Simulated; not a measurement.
This concerns the energy of the reaction as written. Reaction: 2 GaN (wurtzite) → cell A. The sign is products less reactants.

Cell A: a slab of composition Ga2N2 built on GaN (wurtzite, P6₃mc) (0001), with its atoms flattened from the crystal's buckled layers into two nearly flat, graphite-like GaN layers, 4 atoms, hexagonal cell of 3.20 Å (8.8 Å²), symmetry P-3m1, 2.6 Å thick under 16 Å of vacuum, in-plane vectors held at the crystal's; planes from bottom to top: GaN × 2; spin state with PBE: run without spin, k-point mesh 11×11×1.
```
CELL_PARAMETERS angstrom
      3.19651     0.00000     0.00000
     -1.59826     2.76826     0.00000
      0.00000     0.00000    18.48732
ATOMIC_POSITIONS crystal
  Ga 0.33333 0.66667 0.43344
  N  0.66667 0.33333 0.42977
  Ga 0.66667 0.33333 0.56656
  N  0.33333 0.66667 0.57023
```

Reference: GaN (wurtzite, P6₃mc), 4 atoms in the cell, a perfect crystal on lattice vectors that match the other cells', k-point mesh 11×11×6 on the run's own vectors.

All numbers come from an electronic-structure code, plane waves with PAW, the program's default PAW set, cutoff 420 eV, 500 eV for r2SCAN. The structures are at rest with PBE+D3(BJ), within the held lattices; other levels are single points on them. HSE06 runs on coarser k-point meshes, mended by the PBE difference between the two meshes. Neutral cells; Fermi-Dirac smearing of at most 0.05 eV in the solids, energies taken to zero width. The lattices are those relaxed with PBE+D3(BJ) or held as stated, so at other levels the solids can be strained, which adds to the spread. A dispersion term (D3(BJ), or D4 for r2SCAN) was computed beside these levels and is taken off wherever the name lacks it. No zero-point or thermal terms. Values are for these cell sizes. Cell A has symmetry P-3m1 and got no random move, so less symmetric positions, which may lie lower, weren't tried.

Task: What value does HSE06 give?

Result: 1.33 eV, for 2 GaN (wurtzite) → cell A.

Task: What do the other levels give, and how wide is the spread?

Result: 
```
Level       value (eV)  less HSE06
----------  ----------  ----------
PBE               1.25       -0.08
PBE+D3(BJ)        1.64        0.31
r2SCAN            1.45        0.12
r2SCAN+D4         1.68        0.35
```

The levels span 0.43 eV, from PBE (1.25) to r2SCAN+D4 (1.68).
